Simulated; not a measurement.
# AlB2-type YSi₂

All values below come from PBE-D3(BJ) (plane waves, PAW).

Numerical settings: plane-wave cutoff 520 eV, scalar-relativistic PAW data made under PBE.

Cell (relaxed at this level):

Space group P6/mmm (No. 191); a = 4.053 Å, b = 4.053 Å, c = 3.890 Å, α = 90.00°, β = 90.00°, γ = 120.00°

```json
[
 {"atom": "Si", "site": "2d", "symmetry": "-6m2", "x": "0.3333", "y": "0.6667", "z": "0.5000"},
 {"atom": "Y", "site": "1a", "symmetry": "6/mmm", "x": "0.0000", "y": "0.0000", "z": "0.0000"}
]
```

```
Quantity                          Value
------------------------------  -------
equilibrium lattice constant a  4.053 Å
lattice parameter c             3.890 Å
```

Note: the relaxation could not lower the start's symmetry, so the cell can be a saddle point above a distorted one.

Computed values are for the static lattice.

Computing time: about 40 core-seconds (a rough figure).
